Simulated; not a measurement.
The parent structure is Ge in the diamond structure (space group Fd-3m, No. 227; a = 5.7617 Å). Axes: x, y, z lie along the cube axes.

Structures relaxed with PBE (PAW; 420 eV plane waves; no spin-orbit coupling).

Base:

Simulated powder pattern, Cu Kα1, λ = 1.54056 Å (kinematic, ideal powder, no thermal factors, no anomalous dispersion; the 8 strongest lines at most, above 2 %, up to 2θ = 90°):

| 2θ (°) | I/Imax (%) | hkl |
|---|---|---|
| 26.78 | 100 | (111) |
| 44.44 | 75 | (220) |
| 52.64 | 46 | (311) |
| 64.66 | 12 | (400) |
| 71.29 | 18 | (331) |
| 81.83 | 24 | (422) |
| 88.00 | 14 | (333) |

It is then changed as follows: uniaxial strain ε_zz = +2.50 %, all other strain components held at zero, atoms relaxed at fixed cell.

Problem. Where do the lines fall after the change?

Solution. 
Simulated powder pattern, Cu Kα1, λ = 1.54056 Å (kinematic, ideal powder, no thermal factors, no anomalous dispersion; the 8 strongest lines at most, above 2 %, up to 2θ = 90°):

| 2θ (°) | I/Imax (%) | hkl |
|---|---|---|
| 26.56 | 100 | (111) |
| 43.87 | 51 | (202) |
| 44.44 | 25 | (220) |
| 51.52 | 16 | (113) |
| 52.52 | 30 | (311) |
| 70.35 | 12 | (313) |
| 80.23 | 8.3 | (224) |
| 81.43 | 16 | (422) |

The indices refer to the base's conventional cell; one index is shown for lines that coincide. The space group is now I4_1/amd (No. 141).

Stability against distortions was not tested.
